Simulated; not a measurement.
Start of a relaxation of (GaSb)7/(CuI)3 zinc blende (110) superlattice on CuI:

```
CELL_PARAMETERS angstrom
      4.29921     0.00000     0.00000
      0.00000     6.08000     0.00000
      0.00000     0.00000    22.08507
ATOMIC_POSITIONS crystal
  Ga 0.00000 0.00000 0.00000
  Sb 0.50000 0.25000 0.00000
  Ga 0.50000 0.50000 0.10114
  Sb 0.00000 0.75000 0.10114
  Ga 0.00000 0.00000 0.20229
  Sb 0.50000 0.25000 0.20229
  Ga 0.50000 0.50000 0.30343
  Sb 0.00000 0.75000 0.30343
  Ga 0.00000 0.00000 0.40457
  Sb 0.50000 0.25000 0.40457
  Ga 0.50000 0.50000 0.50572
  Sb 0.00000 0.75000 0.50572
  Ga 0.00000 0.00000 0.60686
  Sb 0.50000 0.25000 0.60686
  Cu 0.50000 0.50000 0.70610
  I  0.00000 0.75000 0.70610
  Cu 0.00000 0.00000 0.80343
  I  0.50000 0.25000 0.80343
  Cu 0.50000 0.50000 0.90076
  I  0.00000 0.75000 0.90076
```

All values below come from PBE (plane waves to 420 eV, PAW). Scalar-relativistic, without spin–orbit coupling. Its k-point mesh 7×5×2, Fermi–Dirac width 0.01 eV.

Held fixed: cell quantities a, b, angles; free forces relaxed under 0.02 eV/Å.

Problem. What does it relax into, and how much energy is released?

Solution. The energy falls by 0.503 eV, and the end has space group Pmm2, which the start had and the run cannot lower.

```
CELL_PARAMETERS angstrom
      4.29921     0.00000     0.00000
      0.00000     6.08000     0.00000
      0.00000     0.00000    22.19832
ATOMIC_POSITIONS crystal
  Ga 0.00000 0.01681 0.01199
  Sb 0.50000 0.26151 0.99663
  Ga 0.50000 0.47744 0.10136
  Sb 0.00000 0.73447 0.10381
  Ga 0.00000 0.98409 0.20344
  Sb 0.50000 0.23932 0.20292
  Ga 0.50000 0.48296 0.30343
  Sb 0.00000 0.73804 0.30343
  Ga 0.00000 0.98409 0.40342
  Sb 0.50000 0.23932 0.40394
  Ga 0.50000 0.47744 0.50549
  Sb 0.00000 0.73447 0.50305
  Ga 0.00000 0.01681 0.59487
  Sb 0.50000 0.26151 0.61023
  Cu 0.50000 0.50818 0.70139
  I  0.00000 0.76708 0.70761
  Cu 0.00000 0.02610 0.80343
  I  0.50000 0.27511 0.80343
  Cu 0.50000 0.50818 0.90547
  I  0.00000 0.76708 0.89925
```
